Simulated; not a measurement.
V_Ru+V_Al in RuAl (Pm-3m) (start: the Ru site; Al 2.60 Å away; 54-site cell, 4×4×4 shifted sampling), charge 0. Computed with PBE, PAW (plane waves to 420 eV).

```yaml
total_energy_of_the_defect_cell: -166849.4138 eV
total_energy_of_the_perfect_cell: -173271.3594 eV
"μ(Ru) in hcp Ru, atoms added −1": -5878.6879 eV
"μ(Al) in fcc Al, atoms added −1": -537.5045 eV
"Δμ(Ru), Al-rich": -0.440 eV
"Δμ(Al), Al-rich": -0.837 eV
```

Question: Work out the formation energy.

Answer: E_f = E(defect) − E(perfect) − Σ n μ = 6421.946 − (6417.469) = 4.48 eV.
